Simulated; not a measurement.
## A computed series for Cu3SbSe4: response to strain

Take Cu$_{3}$SbSe$_{4}$ (space group I-42m, No. 121; a = 5.627 Å, c = 11.184 Å) as the base.

Strains are applied to the cell and any free atomic positions relax.

Computed with PBEsol (PAW; 420 eV plane waves; no SOC).

Notes on the quantities. energy relative to the base: free energy F; pressure: mean of the normal stresses, compression positive.

```tsv
case	energy relative to the base	pressure	shortest interatomic distance
base	0 meV/atom	0.0 GPa	2.373 Å
isotropic strain −2.25 %	+24 meV/atom	5.6 GPa	2.318 Å
isotropic strain −1.50 %	+10 meV/atom	3.5 GPa	2.336 Å
isotropic strain −0.75 %	+2.5 meV/atom	1.7 GPa	2.354 Å
```

No phonon test of stability was made. All final runs are without spin polarisation.
